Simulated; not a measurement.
Consider interstitial H in tetragonal SrTiO3, charge state +1. The step: a concerted move, in which H travels most; the atom moves 1.07 Å along (-0.09, 0.10, 0.10) of the unit cell; the moving atom starts with neighbours O at 0.98, 2 O at 2.04 Å and ends with O at 0.98, O at 2.02, O at 2.06 Å. A PBE band (plane-wave PAW, one k-point at (0.250, 0.250, 0.250), 80 host sites, 58 SCF runs with any check of the saddle's order, static, no finite-size correction) gives a forward barrier of 0.17 eV. The saddle point's order was not checked, and it lies on a symmetry element of the cell, where a band can be held. The charge state is imposed; whether it is stable for some Fermi level was not computed. Sites that were not tried may lie lower.

Single points at the band's start and saddle point can refine it. Rough cost of one point, in units of the band's mean SCF on the same machine:

```csv
Level,Cost of one point
"PBE, a 2×2×2 k-point mesh shifted by half a step",about 4
"r2SCAN at 500 eV, one k-point at (0.250, 0.250, 0.250)",about 2
```

Question: Which of these move the barrier by more than 0.1 eV, and how far does each move it?

Answer: Not one does. PBE, a 2×2×2 k-point mesh shifted by half a step: -0.01 eV; r2SCAN at 500 eV, one k-point at (0.250, 0.250, 0.250): 0.00 eV. Each functional is compared with PBE at the same k-points.

The program is a quantum-chemistry and plane-wave code.
